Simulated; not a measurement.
This concerns the energy of the reaction as written. Reaction: 3/4 cell B + 1/4 SiH4 (gas) → cell A + 1/8 H2 (gas). A negative value means that the right-hand side lies lower.

Cell A: a slab of Rh (fcc, Fm-3m) cut along (111), 28 atoms, hexagonal cell of 4.69 Å (19.1 Å²), symmetry P31m within 0.02 Å, 17.8 Å thick under 16 Å of vacuum, in-plane vectors held at the crystal's; planes from bottom to top: Rh3 × 8 | Si | H3, its two faces unlike (dipole correction applied); added, foreign or displaced atoms, above the top plane: SiH3 bound through Si to 3 Rh at 2.45 Å; spin state with PBE: run without spin, k-point mesh 11×11×1.
```yaml
crystal:
  lattice:
    - [4.69334, 0.00000, 0.00000]
    - [2.34667, 4.06455, 0.00000]
    - [0.00000, 0.00000, 33.90617]
  atoms:
    - { symbol: Rh, position: [0.66662, 0.33333, 0.23754] }
    - { symbol: Rh, position: [0.00000, 0.99975, 0.30155] }
    - { symbol: Rh, position: [0.00000, 0.33333, 0.36619] }
    - { symbol: Rh, position: [0.66661, 0.33333, 0.43182] }
    - { symbol: Rh, position: [0.00000, 0.99976, 0.49710] }
    - { symbol: Rh, position: [0.00000, 0.33333, 0.56199] }
    - { symbol: Rh, position: [0.66861, 0.33333, 0.62717] }
    - { symbol: Rh, position: [0.00000, 0.99456, 0.69240] }
    - { symbol: Rh, position: [0.00000, 0.66672, 0.23754] }
    - { symbol: Rh, position: [0.33359, 0.33333, 0.30155] }
    - { symbol: Rh, position: [0.33333, 0.66667, 0.36637] }
    - { symbol: Rh, position: [0.00000, 0.66672, 0.43182] }
    - { symbol: Rh, position: [0.33357, 0.33333, 0.49710] }
    - { symbol: Rh, position: [0.33333, 0.66667, 0.56270] }
    - { symbol: Rh, position: [0.00000, 0.66473, 0.62717] }
    - { symbol: Rh, position: [0.33877, 0.33333, 0.69240] }
    - { symbol: Rh, position: [0.33338, 0.99995, 0.23754] }
    - { symbol: Rh, position: [0.66641, 0.66692, 0.30155] }
    - { symbol: Rh, position: [0.66667, 0.00000, 0.36637] }
    - { symbol: Rh, position: [0.33339, 0.99995, 0.43182] }
    - { symbol: Rh, position: [0.66643, 0.66690, 0.49710] }
    - { symbol: Rh, position: [0.66667, 0.00000, 0.56270] }
    - { symbol: Rh, position: [0.33139, 0.00194, 0.62717] }
    - { symbol: Rh, position: [0.66123, 0.67211, 0.69240] }
    - { symbol: Si, position: [0.00000, 0.33333, 0.74723] }
    - { symbol: H, position: [0.69622, 0.63711, 0.76298] }
    - { symbol: H, position: [0.00000, 0.02955, 0.76298] }
    - { symbol: H, position: [0.30378, 0.33333, 0.76298] }
```

Cell B: a slab of Rh (fcc, Fm-3m) cut along (111), 36 atoms, hexagonal cell of 5.42 Å (25.4 Å²), symmetry P3m1 within 0.02 Å, 17.3 Å thick under 17 Å of vacuum, in-plane vectors held at the crystal's; planes from bottom to top: Rh4 × 8 | SiH3, its two faces unlike (dipole correction applied); added, foreign or displaced atoms, above the top plane: Si bound to 3 Rh at 2.39 Å; three times H bound to 1 Rh at 1.66 Å and still close to Si, so that each H bridges Si and Rh (SiH3 with stretched Si–H bonds, not separate atoms); spin state with PBE: run without spin, k-point mesh 8×8×1.
```
CELL_PARAMETERS angstrom
      5.41940     0.00000     0.00000
      2.70970     4.69334     0.00000
      0.00000     0.00000    33.90617
ATOMIC_POSITIONS crystal
  Rh 0.83357 0.33321 0.23901
  Rh 0.33321 0.33321 0.23901
  Rh 0.83333 0.83333 0.23893
  Rh 0.33321 0.83357 0.23901
  Rh 0.99989 0.99989 0.30287
  Rh 0.50023 0.99989 0.30287
  Rh 0.99989 0.50023 0.30287
  Rh 0.50000 0.50000 0.30294
  Rh 0.16667 0.16667 0.36769
  Rh 0.66665 0.16670 0.36776
  Rh 0.16670 0.66665 0.36776
  Rh 0.66665 0.66665 0.36776
  Rh 0.83329 0.33336 0.43329
  Rh 0.33336 0.33336 0.43329
  Rh 0.83333 0.83333 0.43318
  Rh 0.33336 0.83329 0.43329
  Rh 0.00008 0.00008 0.49859
  Rh 0.49984 0.00008 0.49859
  Rh 0.00008 0.49984 0.49859
  Rh 0.50000 0.50000 0.49884
  Rh 0.16667 0.16667 0.56464
  Rh 0.66641 0.16719 0.56363
  Rh 0.16719 0.66641 0.56363
  Rh 0.66641 0.66641 0.56363
  Rh 0.83228 0.33386 0.62922
  Rh 0.33386 0.33386 0.62922
  Rh 0.83333 0.83333 0.62808
  Rh 0.33386 0.83228 0.62922
  Rh 0.99613 0.99613 0.69585
  Rh 0.50773 0.99613 0.69585
  Rh 0.99613 0.50773 0.69585
  Rh 0.50000 0.50000 0.69252
  Si 0.16667 0.16667 0.74803
  H  0.98159 0.53681 0.74478
  H  0.98159 0.98159 0.74478
  H  0.53681 0.98159 0.74478
```

Reference: an isolated H2 molecule (singlet) in a box of 11 × 11 × 13 Å.

Reference: an isolated SiH4 molecule (singlet) in a box of 13 × 13 × 14 Å.

All numbers come from an electronic-structure code, plane waves with PAW, its PAW set soft_1, cutoff 420 eV, 500 eV for r2SCAN. The structures are at rest with PBE, within the held lattices; other levels are single points on them. Neutral cells; Fermi-Dirac smearing of at most 0.10 eV in the solids, energies taken to zero width. The lattices are those relaxed with PBE, so at other levels the solids can be strained, which adds to the spread. Larger cells are relaxed from a start prepared with the learned potential CHGNet, on a coarser mesh till forces fall under 0.03 eV/Å, which some starts already meet. A dispersion term (D3(BJ), or D4 for r2SCAN) was computed beside these levels and is taken off wherever the name lacks it. Space groups of crystals are read within 0.01 Å. Static lattices, no vibrational contributions. The structures are the rest points that the relaxations reached, not proven lowest. No correction for cell size. The cells' k-point meshes differ in density, so the last digit is unsettled. Cell A has symmetry P31m within 0.02 Å and got no random move, so less symmetric positions, which may lie lower, weren't tried. Cell B has symmetry P3m1 within 0.02 Å and got no random move, so less symmetric positions, which may lie lower, weren't tried.

Problem. Estimate the value that PBE returns for this input.

Solution. -0.01 eV, for 3/4 cell B + 1/4 SiH4 (gas) → cell A + 1/8 H2 (gas).

Problem. How does the value move with the functional?

Solution. 
```
Functional  value (eV)  less PBE
----------  ----------  --------
r2SCAN           -0.10     -0.09
```

The levels shown span only 0.09 eV, too little to tell them apart.
